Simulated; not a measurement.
## Response to strain in Y

The reference is Y in the hcp (Mg type) structure (space group P6_3/mmc, No. 194; a = 3.6523 Å, c = 5.7029 Å; relaxed with 0.1 eV smearing). Axes: x lies along a and z along c of the hexagonal cell.

Strains are applied to the cell and any free atomic positions relax.

Method: PBE, PAW, 420 eV (without spin-orbit coupling).

Candidates:
(a) tensor shear ε_xz = +1.71 %
(b) tensor shear ε_xz = +0.29 %
(c) tensor shear ε_xz = +2.00 %
(d) tensor shear ε_xz = +1.43 %

Notes on the quantities. energy relative to the base: free energy F.

### Question
Order them by energy relative to the base, lowest first.

### Answer
(b) tensor shear ε_xz = +0.29 % (+0.1 meV/atom), (d) tensor shear ε_xz = +1.43 % (+2.1 meV/atom), (a) tensor shear ε_xz = +1.71 % (+3.0 meV/atom), (c) tensor shear ε_xz = +2.00 % (+4.1 meV/atom)

Whether these cells are dynamically stable was not tested. The final runs are not spin-polarised.
